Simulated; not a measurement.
A periodic model of liquid or glassy (it is in mid-quench) Si₁₆Ba₈O₄₀: The frame is taken from the quench, at a set temperature of 1885 K (mean kinetic temperature of the ramp that ends there 2104 K), run with the CHGNet potential and a short-range wall. O atoms were pushed apart under 1.9 Å during the dynamics, to hinder bonds among them. The volume is set by the preparation, not predicted. It is a model cell: composition and starting density were chosen by hand, and all elements were melted together. The stretch lasted under a few ps.

```
CELL_PARAMETERS angstrom
     10.05299     0.00000     0.00000
      0.00000    10.05299     0.00000
      0.00000     0.00000    10.05299
ATOMIC_POSITIONS crystal
  Si 0.83619 0.35933 0.12451
  Si 0.98865 0.22341 0.37579
  Si 0.04043 0.46582 0.90715
  Si 0.99645 0.76566 0.27134
  Si 0.64965 0.13951 0.03723
  Si 0.45108 0.56002 0.27302
  Si 0.06334 0.68066 0.76070
  Si 0.17255 0.55961 0.16794
  Si 0.28017 0.83751 0.22687
  Si 0.45832 0.78057 0.49295
  Si 0.63767 0.00257 0.76764
  Si 0.15874 0.29892 0.64394
  Si 0.41021 0.17041 0.85759
  Si 0.43422 0.46483 0.53144
  Si 0.38813 0.51224 0.80036
  Si 0.86159 0.16005 0.61422
  Ba 0.75813 0.74558 0.04603
  Ba 0.71010 0.98157 0.34961
  Ba 0.01337 0.02710 0.97616
  Ba 0.31680 0.19660 0.18116
  Ba 0.68366 0.38976 0.84825
  Ba 0.36163 0.84900 0.89580
  Ba 0.10921 0.93630 0.58914
  Ba 0.81376 0.53895 0.50012
  O  0.22444 0.15885 0.65197
  O  0.61516 0.75649 0.55595
  O  0.15740 0.58152 0.00912
  O  0.72764 0.06226 0.90456
  O  0.75400 0.46484 0.05235
  O  0.49661 0.42189 0.38644
  O  0.04224 0.59120 0.24477
  O  0.02700 0.63595 0.62594
  O  0.62017 0.84974 0.83523
  O  0.28400 0.12512 0.93504
  O  0.24373 0.61630 0.75958
  O  0.78156 0.20619 0.10493
  O  0.97887 0.13493 0.72621
  O  0.29689 0.38576 0.56594
  O  0.70494 0.04697 0.61929
  O  0.48874 0.07689 0.75428
  O  0.26054 0.93550 0.10628
  O  0.85717 0.78323 0.37541
  O  0.28219 0.43632 0.21278
  O  0.03780 0.32038 0.49842
  O  0.39821 0.33824 0.81304
  O  0.60156 0.04547 0.14212
  O  0.30092 0.66731 0.18341
  O  0.47990 0.59177 0.90183
  O  0.97212 0.79732 0.11497
  O  0.14336 0.84876 0.33664
  O  0.57446 0.60041 0.18530
  O  0.09975 0.37859 0.78237
  O  0.78413 0.29136 0.57584
  O  0.94445 0.58645 0.87072
  O  0.53283 0.21083 0.97442
  O  0.51608 0.48199 0.66657
  O  0.43862 0.85512 0.29127
  O  0.41128 0.63724 0.45543
  O  0.10165 0.17430 0.27178
  O  0.97252 0.34083 0.01302
  O  0.90644 0.10853 0.44734
  O  0.87863 0.33532 0.28643
  O  0.34704 0.86323 0.56454
  O  0.05914 0.81261 0.82446
```

These are PBE, scalar-relativistic without spin-orbit coupling (plane waves to 420 eV, PAW) values and carry that method's errors. Sampling: the zone centre alone; Fermi-Dirac width 0.1 eV; no spin polarisation.

### Question
What static pressure (without the ions' kinetic part) does the frame have on this sampling and cutoff?

### Answer
-1.47 GPa

### Question
Give the DFT forces beside those of the CHGNet potential, and the mean absolute difference of the components.

### Answer

```json
[
 {"atom": "Si1", "Fx": "4.05", "Fy": "-2.90", "Fz": "1.78", "Fx CHGNet": "4.00", "Fy CHGNet": "-3.00", "Fz CHGNet": "1.80"},
 {"atom": "Si2", "Fx": "1.77", "Fy": "3.59", "Fz": "-2.61", "Fx CHGNet": "1.52", "Fy CHGNet": "3.24", "Fz CHGNet": "-2.98"},
 {"atom": "Si3", "Fx": "1.57", "Fy": "-1.81", "Fz": "3.22", "Fx CHGNet": "1.62", "Fy CHGNet": "-1.90", "Fz CHGNet": "2.98"},
 {"atom": "Si4", "Fx": "-0.29", "Fy": "-0.37", "Fz": "1.52", "Fx CHGNet": "-0.44", "Fy CHGNet": "-0.50", "Fz CHGNet": "1.25"},
 {"atom": "Si5", "Fx": "5.21", "Fy": "-2.93", "Fz": "-1.11", "Fx CHGNet": "5.62", "Fy CHGNet": "-2.93", "Fz CHGNet": "-0.85"},
 {"atom": "Si6", "Fx": "-1.18", "Fy": "-1.12", "Fz": "0.55", "Fx CHGNet": "-1.32", "Fy CHGNet": "-1.30", "Fz CHGNet": "0.37"},
 {"atom": "Si7", "Fx": "2.25", "Fy": "-5.63", "Fz": "2.51", "Fx CHGNet": "2.36", "Fy CHGNet": "-6.02", "Fz CHGNet": "2.53"},
 {"atom": "Si8", "Fx": "4.51", "Fy": "-1.99", "Fz": "-1.39", "Fx CHGNet": "4.43", "Fy CHGNet": "-1.75", "Fz CHGNet": "-1.43"},
 {"atom": "Si9", "Fx": "2.28", "Fy": "-0.47", "Fz": "2.52", "Fx CHGNet": "2.11", "Fy CHGNet": "-0.79", "Fz CHGNet": "2.20"},
 {"atom": "Si10", "Fx": "3.95", "Fy": "3.38", "Fz": "1.25", "Fx CHGNet": "3.62", "Fy CHGNet": "3.44", "Fz CHGNet": "0.81"},
 {"atom": "Si11", "Fx": "1.13", "Fy": "-2.82", "Fz": "0.75", "Fx CHGNet": "1.12", "Fy CHGNet": "-2.63", "Fz CHGNet": "0.74"},
 {"atom": "Si12", "Fx": "0.20", "Fy": "1.47", "Fz": "-2.47", "Fx CHGNet": "0.19", "Fy CHGNet": "1.94", "Fz CHGNet": "-2.24"},
 {"atom": "Si13", "Fx": "-0.68", "Fy": "4.76", "Fz": "-0.61", "Fx CHGNet": "-0.55", "Fy CHGNet": "4.65", "Fz CHGNet": "-0.67"},
 {"atom": "Si14", "Fx": "-2.28", "Fy": "0.27", "Fz": "-1.44", "Fx CHGNet": "-2.26", "Fy CHGNet": "0.18", "Fz CHGNet": "-1.34"},
 {"atom": "Si15", "Fx": "-0.41", "Fy": "-0.04", "Fz": "-0.30", "Fx CHGNet": "-0.52", "Fy CHGNet": "0.02", "Fz CHGNet": "-0.53"},
 {"atom": "Si16", "Fx": "-1.58", "Fy": "-0.85", "Fz": "-0.19", "Fx CHGNet": "-1.33", "Fy CHGNet": "-1.02", "Fz CHGNet": "-0.52"},
 {"atom": "Ba17", "Fx": "-2.78", "Fy": "-1.24", "Fz": "-1.28", "Fx CHGNet": "-2.46", "Fy CHGNet": "-1.26", "Fz CHGNet": "-1.19"},
 {"atom": "Ba18", "Fx": "-1.34", "Fy": "-0.58", "Fz": "1.22", "Fx CHGNet": "-1.28", "Fy CHGNet": "-0.39", "Fz CHGNet": "0.98"},
 {"atom": "Ba19", "Fx": "0.57", "Fy": "0.75", "Fz": "-0.14", "Fx CHGNet": "0.37", "Fy CHGNet": "0.75", "Fz CHGNet": "0.13"},
 {"atom": "Ba20", "Fx": "1.06", "Fy": "-0.66", "Fz": "0.43", "Fx CHGNet": "1.08", "Fy CHGNet": "-0.52", "Fz CHGNet": "0.45"},
 {"atom": "Ba21", "Fx": "-0.61", "Fy": "0.31", "Fz": "-2.16", "Fx CHGNet": "-0.32", "Fy CHGNet": "0.51", "Fz CHGNet": "-2.16"},
 {"atom": "Ba22", "Fx": "0.59", "Fy": "-1.49", "Fz": "-0.95", "Fx CHGNet": "0.28", "Fy CHGNet": "-1.44", "Fz CHGNet": "-0.88"},
 {"atom": "Ba23", "Fx": "0.67", "Fy": "0.28", "Fz": "-0.77", "Fx CHGNet": "0.29", "Fy CHGNet": "0.26", "Fz CHGNet": "-0.53"},
 {"atom": "Ba24", "Fx": "0.24", "Fy": "0.46", "Fz": "-0.27", "Fx CHGNet": "0.12", "Fy CHGNet": "0.30", "Fz CHGNet": "-0.22"},
 {"atom": "O25", "Fx": "0.19", "Fy": "-0.81", "Fz": "0.21", "Fx CHGNet": "0.17", "Fy CHGNet": "-1.07", "Fz CHGNet": "0.31"},
 {"atom": "O26", "Fx": "-2.74", "Fy": "1.06", "Fz": "-2.44", "Fx CHGNet": "-2.48", "Fy CHGNet": "0.85", "Fz CHGNet": "-2.31"},
 {"atom": "O27", "Fx": "-2.00", "Fy": "-3.50", "Fz": "-1.96", "Fx CHGNet": "-1.86", "Fy CHGNet": "-3.44", "Fz CHGNet": "-2.12"},
 {"atom": "O28", "Fx": "-0.45", "Fy": "1.36", "Fz": "-0.74", "Fx CHGNet": "-0.59", "Fy CHGNet": "1.41", "Fz CHGNet": "-0.77"},
 {"atom": "O29", "Fx": "-0.86", "Fy": "2.34", "Fz": "0.93", "Fx CHGNet": "-0.94", "Fy CHGNet": "2.36", "Fz CHGNet": "0.83"},
 {"atom": "O30", "Fx": "-0.14", "Fy": "0.91", "Fz": "-0.78", "Fx CHGNet": "-0.13", "Fy CHGNet": "0.72", "Fz CHGNet": "-0.48"},
 {"atom": "O31", "Fx": "-2.29", "Fy": "2.07", "Fz": "2.71", "Fx CHGNet": "-2.06", "Fy CHGNet": "2.00", "Fz CHGNet": "2.94"},
 {"atom": "O32", "Fx": "-2.25", "Fy": "-0.72", "Fz": "-5.46", "Fx CHGNet": "-2.12", "Fy CHGNet": "-0.57", "Fz CHGNet": "-5.26"},
 {"atom": "O33", "Fx": "-0.08", "Fy": "2.14", "Fz": "-1.12", "Fx CHGNet": "0.01", "Fy CHGNet": "2.27", "Fz CHGNet": "-1.35"},
 {"atom": "O34", "Fx": "-0.57", "Fy": "-0.83", "Fz": "0.12", "Fx CHGNet": "-0.67", "Fy CHGNet": "-0.89", "Fz CHGNet": "0.06"},
 {"atom": "O35", "Fx": "1.37", "Fy": "-1.13", "Fz": "0.96", "Fx CHGNet": "0.88", "Fy CHGNet": "-0.94", "Fz CHGNet": "0.81"},
 {"atom": "O36", "Fx": "-0.46", "Fy": "0.60", "Fz": "-0.73", "Fx CHGNet": "-0.64", "Fy CHGNet": "0.48", "Fz CHGNet": "-0.82"},
 {"atom": "O37", "Fx": "-2.55", "Fy": "-0.27", "Fz": "-1.49", "Fx CHGNet": "-2.72", "Fy CHGNet": "-0.24", "Fz CHGNet": "-1.63"},
 {"atom": "O38", "Fx": "-0.89", "Fy": "0.79", "Fz": "0.21", "Fx CHGNet": "-0.87", "Fy CHGNet": "1.02", "Fz CHGNet": "-0.02"},
 {"atom": "O39", "Fx": "2.09", "Fy": "0.23", "Fz": "1.99", "Fx CHGNet": "2.24", "Fy CHGNet": "0.25", "Fz CHGNet": "2.14"},
 {"atom": "O40", "Fx": "0.30", "Fy": "-0.26", "Fz": "0.30", "Fx CHGNet": "0.33", "Fy CHGNet": "-0.25", "Fz CHGNet": "0.27"},
 {"atom": "O41", "Fx": "-0.71", "Fy": "-0.27", "Fz": "0.00", "Fx CHGNet": "-0.75", "Fy CHGNet": "-0.19", "Fz CHGNet": "0.02"},
 {"atom": "O42", "Fx": "3.82", "Fy": "-0.90", "Fz": "-2.70", "Fx CHGNet": "3.89", "Fy CHGNet": "-0.83", "Fz CHGNet": "-2.58"},
 {"atom": "O43", "Fx": "-0.17", "Fy": "2.20", "Fz": "0.40", "Fx CHGNet": "-0.20", "Fy CHGNet": "2.32", "Fz CHGNet": "0.40"},
 {"atom": "O44", "Fx": "1.96", "Fy": "0.05", "Fz": "2.29", "Fx CHGNet": "1.91", "Fy CHGNet": "0.11", "Fz CHGNet": "2.34"},
 {"atom": "O45", "Fx": "-0.66", "Fy": "0.09", "Fz": "0.96", "Fx CHGNet": "-0.76", "Fy CHGNet": "-0.18", "Fz CHGNet": "1.18"},
 {"atom": "O46", "Fx": "-1.83", "Fy": "-3.35", "Fz": "2.94", "Fx CHGNet": "-1.91", "Fy CHGNet": "-3.22", "Fz CHGNet": "2.78"},
 {"atom": "O47", "Fx": "0.25", "Fy": "2.33", "Fz": "1.68", "Fx CHGNet": "-0.03", "Fy CHGNet": "2.49", "Fz CHGNet": "1.93"},
 {"atom": "O48", "Fx": "-0.48", "Fy": "-0.61", "Fz": "-0.31", "Fx CHGNet": "-0.31", "Fy CHGNet": "-0.78", "Fz CHGNet": "-0.32"},
 {"atom": "O49", "Fx": "0.70", "Fy": "1.59", "Fz": "1.37", "Fx CHGNet": "0.78", "Fy CHGNet": "1.54", "Fz CHGNet": "1.50"},
 {"atom": "O50", "Fx": "-0.87", "Fy": "-1.89", "Fz": "-2.16", "Fx CHGNet": "-0.79", "Fy CHGNet": "-1.94", "Fz CHGNet": "-2.10"},
 {"atom": "O51", "Fx": "-1.03", "Fy": "-0.02", "Fz": "1.32", "Fx CHGNet": "-0.89", "Fy CHGNet": "0.13", "Fz CHGNet": "1.37"},
 {"atom": "O52", "Fx": "0.21", "Fy": "0.01", "Fz": "-0.51", "Fx CHGNet": "0.31", "Fy CHGNet": "0.07", "Fz CHGNet": "-0.52"},
 {"atom": "O53", "Fx": "-0.47", "Fy": "1.29", "Fz": "1.59", "Fx CHGNet": "-0.57", "Fy CHGNet": "1.23", "Fz CHGNet": "1.72"},
 {"atom": "O54", "Fx": "0.02", "Fy": "0.34", "Fz": "-1.48", "Fx CHGNet": "-0.09", "Fy CHGNet": "0.55", "Fz CHGNet": "-1.58"},
 {"atom": "O55", "Fx": "-3.67", "Fy": "2.94", "Fz": "-2.09", "Fx CHGNet": "-3.83", "Fy CHGNet": "3.06", "Fz CHGNet": "-2.15"},
 {"atom": "O56", "Fx": "-0.43", "Fy": "1.38", "Fz": "-0.27", "Fx CHGNet": "-0.45", "Fy CHGNet": "1.65", "Fz CHGNet": "-0.44"},
 {"atom": "O57", "Fx": "-1.88", "Fy": "-0.51", "Fz": "1.92", "Fx CHGNet": "-1.51", "Fy CHGNet": "-0.69", "Fz CHGNet": "2.16"},
 {"atom": "O58", "Fx": "-1.74", "Fy": "-6.13", "Fz": "-2.56", "Fx CHGNet": "-1.62", "Fy CHGNet": "-6.21", "Fz CHGNet": "-2.26"},
 {"atom": "O59", "Fx": "-1.82", "Fy": "-0.27", "Fz": "0.80", "Fx CHGNet": "-1.72", "Fy CHGNet": "-0.25", "Fz CHGNet": "0.92"},
 {"atom": "O60", "Fx": "0.86", "Fy": "2.21", "Fz": "-0.64", "Fx CHGNet": "0.98", "Fy CHGNet": "2.20", "Fz CHGNet": "-0.62"},
 {"atom": "O61", "Fx": "-0.52", "Fy": "-1.74", "Fz": "2.06", "Fx CHGNet": "-0.47", "Fy CHGNet": "-1.82", "Fz CHGNet": "2.25"},
 {"atom": "O62", "Fx": "0.54", "Fy": "0.32", "Fz": "-0.18", "Fx CHGNet": "0.62", "Fy CHGNet": "0.46", "Fz CHGNet": "-0.08"},
 {"atom": "O63", "Fx": "-0.17", "Fy": "0.45", "Fz": "0.69", "Fx CHGNet": "-0.01", "Fy CHGNet": "0.36", "Fz CHGNet": "0.69"},
 {"atom": "O64", "Fx": "0.55", "Fy": "6.16", "Fz": "2.12", "Fx CHGNet": "0.60", "Fy CHGNet": "6.16", "Fz CHGNet": "2.07"}
]
```
(forces in eV/Å)
Mean absolute difference 0.135 eV/Å against an r.m.s. DFT component of 1.86 eV/Å.
